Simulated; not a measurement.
A structure of tetragonal BaTiO3 (1 0 0) on germanium (0 0 1) (film strained to the substrate, faces as cut) off equilibrium:

```yaml
crystal:
  lattice:
    - [4.07294, 0.00000, 0.00650]
    - [0.00000, 4.07294, -0.00050]
    - [-0.97229, -0.68236, 28.84820]
  atoms:
    - { symbol: Ge, position: [0.04807, 0.01250, 0.09659] }
    - { symbol: Ge, position: [0.53830, 0.02017, 0.04821] }
    - { symbol: Ge, position: [0.55016, 0.53139, 0.19396] }
    - { symbol: Ge, position: [0.03956, 0.52061, 0.14469] }
    - { symbol: Ge, position: [0.07210, 0.04888, 0.29326] }
    - { symbol: Ge, position: [0.56051, 0.03980, 0.24350] }
    - { symbol: Ge, position: [0.59823, 0.56615, 0.39305] }
    - { symbol: Ge, position: [0.08660, 0.55730, 0.34311] }
    - { symbol: Ge, position: [0.12302, 0.08386, 0.49231] }
    - { symbol: Ge, position: [0.61154, 0.07460, 0.44270] }
    - { symbol: Ge, position: [0.64385, 0.58939, 0.58919] }
    - { symbol: Ge, position: [0.13433, 0.59190, 0.54093] }
    - { symbol: Ba, position: [0.35384, 0.22142, 0.74583] }
    - { symbol: Ti, position: [0.85516, 0.72822, 0.68131] }
    - { symbol: O, position: [0.30068, 0.68729, 0.67960] }
    - { symbol: O, position: [0.83392, 0.70128, 0.74919] }
    - { symbol: O, position: [0.81829, 0.17020, 0.68035] }
    - { symbol: Ba, position: [0.38547, 0.24503, 0.88921] }
    - { symbol: Ti, position: [0.88381, 0.74672, 0.81728] }
    - { symbol: O, position: [0.33733, 0.71501, 0.81841] }
    - { symbol: O, position: [0.86345, 0.72406, 0.88820] }
    - { symbol: O, position: [0.85074, 0.20015, 0.81849] }
    - { symbol: Ti, position: [0.91067, 0.77262, 0.95403] }
    - { symbol: O, position: [0.35930, 0.72955, 0.95648] }
    - { symbol: O, position: [0.87669, 0.21478, 0.95729] }
```

Method: PBE (plane waves to 420 eV, PAW). Scalar-relativistic, without spin–orbit coupling; the runs are not spin-polarised. Its k-point mesh 6×6×1, Fermi–Dirac width 0.05 eV.

What forces act on the atoms (eV/Å, in the order given), and what is the pressure?


```csv
atom,Fx,Fy,Fz
Ge1,0.084,-0.056,0.055
Ge2,-0.048,0.057,-0.419
Ge3,0.031,-0.008,0.062
Ge4,0.012,0.022,0.230
Ge5,0.015,-0.008,0.033
Ge6,0.027,0.001,0.053
Ge7,0.013,0.009,-0.023
Ge8,0.002,-0.004,0.001
Ge9,0.075,0.035,-0.326
Ge10,0.006,-0.048,-0.048
Ge11,0.114,0.203,0.425
Ge12,-0.007,-0.180,-0.081
Ba13,-0.063,-0.047,-0.045
Ti14,0.180,0.067,0.428
O15,-0.330,0.031,-0.039
O16,-0.037,-0.050,0.105
O17,0.003,-0.046,-0.203
Ba18,-0.106,-0.062,-0.075
Ti19,0.169,0.196,-0.343
O20,-0.092,-0.034,0.090
O21,0.009,0.026,0.532
O22,-0.002,-0.054,0.081
Ti23,0.055,-0.071,-1.064
O24,-0.103,0.023,0.335
O25,-0.007,-0.001,0.236
```

Pressure: -0.21 GPa.
